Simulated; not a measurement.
zinc blende InAs, (001) cell, strained to GaAs (held in plane at the lattice of GaAs): strain -7.10 and -7.10 % in plane, +7.24 % along the normal after relaxing.

```
CELL_PARAMETERS angstrom
      4.06417     0.00000     0.00000
      0.00000     4.06417     0.00000
      0.00000     0.00000     6.63526
ATOMIC_POSITIONS crystal
  In 0.00000 0.00000 0.00000
  As 0.50000 0.00000 0.25000
  In 0.50000 0.50000 0.50000
  As 0.00000 0.50000 0.75000
```

Levels used, each named beside its values: PBE (plane waves to 420 eV, PAW); r2SCAN (plane waves to 500 eV, PAW); PBE with spin-orbit coupling (plane waves to 420 eV, PAW); HSE06 (plane waves to 420 eV, PAW); HSE06 with spin-orbit coupling (plane waves to 420 eV, PAW). Geometries and values that name no level are of the first. Values not marked SOC have no spin–orbit coupling; PBE gaps are too small against experiment. Its k-point mesh 8×8×5, Fermi–Dirac width 0.01 eV. HSE06 ran on meshes of its own (5×5×3, 4×4×3); its edges and gaps are taken over the mesh and over extra points off it, mostly where PBE has its edges.

All levels ran on one geometry.

```csv
level,mesh,gap (eV),valence edge over the mean potential (eV),conduction edge (eV)
PBE,8×8×5,"closed, bands overlapping by 0.1",–,–
r2SCAN,8×8×5,under 0.05,–,–
HSE06,5×5×3,…,…,…
PBE+SOC,8×8×5,under 0.05,–,–
HSE06+SOC,4×4×3,…,–,–
```

Question: Fill in the missing entries.

Answer: 
- HSE06, gap (eV): 0.14
- HSE06, valence edge over the mean potential (eV): 2.21
- HSE06, conduction edge (eV): 2.35
- HSE06+SOC, gap (eV): 0.06
